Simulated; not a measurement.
Starting structure for the (001) surface of zinc-blende ZnS, half plane of Zn, rows along [110] (bottom of the slab: anion dimers).

```yaml
crystal:
  lattice:
    - [7.69839, 0.00000, 0.00000]
    - [0.00000, 7.69839, 0.00000]
    - [0.00000, 0.00000, 28.50000]
  atoms:
    - { symbol: S, position: [0.00000, 0.10679, 0.28850] }
    - { symbol: S, position: [0.00000, 0.39321, 0.28850] }
    - { symbol: S, position: [0.50000, 0.10679, 0.28850] }
    - { symbol: S, position: [0.50000, 0.39321, 0.28850] }
    - { symbol: Zn, position: [0.25000, 0.00000, 0.32950] }
    - { symbol: Zn, position: [0.25000, 0.50000, 0.32950] }
    - { symbol: Zn, position: [0.75000, 0.00000, 0.32950] }
    - { symbol: Zn, position: [0.75000, 0.50000, 0.32950] }
    - { symbol: S, position: [0.25000, 0.25000, 0.37725] }
    - { symbol: S, position: [0.25000, 0.75000, 0.37725] }
    - { symbol: S, position: [0.75000, 0.25000, 0.37725] }
    - { symbol: S, position: [0.75000, 0.75000, 0.37725] }
    - { symbol: Zn, position: [0.00000, 0.25000, 0.42500] }
    - { symbol: Zn, position: [0.00000, 0.75000, 0.42500] }
    - { symbol: Zn, position: [0.50000, 0.25000, 0.42500] }
    - { symbol: Zn, position: [0.50000, 0.75000, 0.42500] }
    - { symbol: S, position: [0.00000, 0.00000, 0.47275] }
    - { symbol: S, position: [0.00000, 0.50000, 0.47275] }
    - { symbol: S, position: [0.50000, 0.00000, 0.47275] }
    - { symbol: S, position: [0.50000, 0.50000, 0.47275] }
    - { symbol: Zn, position: [0.25000, 0.00000, 0.52050] }
    - { symbol: Zn, position: [0.25000, 0.50000, 0.52050] }
    - { symbol: Zn, position: [0.75000, 0.00000, 0.52050] }
    - { symbol: Zn, position: [0.75000, 0.50000, 0.52050] }
    - { symbol: S, position: [0.25000, 0.25000, 0.56825] }
    - { symbol: S, position: [0.25000, 0.75000, 0.56825] }
    - { symbol: S, position: [0.75000, 0.25000, 0.56825] }
    - { symbol: S, position: [0.75000, 0.75000, 0.56825] }
    - { symbol: Zn, position: [0.00000, 0.25000, 0.61600] }
    - { symbol: Zn, position: [0.00000, 0.75000, 0.61600] }
    - { symbol: Zn, position: [0.50000, 0.25000, 0.61600] }
    - { symbol: Zn, position: [0.50000, 0.75000, 0.61600] }
    - { symbol: S, position: [0.00000, 0.00000, 0.66375] }
    - { symbol: S, position: [0.00000, 0.50000, 0.66375] }
    - { symbol: S, position: [0.50000, 0.00000, 0.66375] }
    - { symbol: S, position: [0.50000, 0.50000, 0.66375] }
    - { symbol: Zn, position: [0.25000, 0.00000, 0.71150] }
    - { symbol: Zn, position: [0.25000, 0.50000, 0.71150] }
```

These are PBE (plane waves to 420 eV, PAW) values and carry that method's errors.

Slab: 38 atoms, 12.1 Å thick at the start with caps and adatoms (thin: gaps and levels are the slab's own); k 3x3x1, smearing 0.025 eV, dipole-corrected; 8 atoms held, the rest relaxed; start symmetry kept, larger cells not searched; no spin, no spin-orbit, no U. Held atoms (counted from 1): 9, 10, 11, 12, 13, 14, 15, 16.

Q: Which atoms move most when this structure relaxes, how far, and what energy is gained?

A: the energy falls by 3.31 eV. In PBE it lies 0.02 eV a 1x1 cell over the lowest computed structure of the same composition (c(2x2) half plane of Zn). Moves over a fifth of the largest (Å, atoms counted from 1):

```json
[
 {"atom": "Zn37", "Δx": "0.00", "Δy": "0.00", "Δz": "-1.17"},
 {"atom": "Zn38", "Δx": "0.00", "Δy": "0.00", "Δz": "-1.17"}
]
```

Path of the relaxation:

```tsv
step	E − E_final (eV)
1	3.314
2	2.000
3	1.063
4	0.505
6	0.044
7	0.002
8	0.001
9	0.000
```
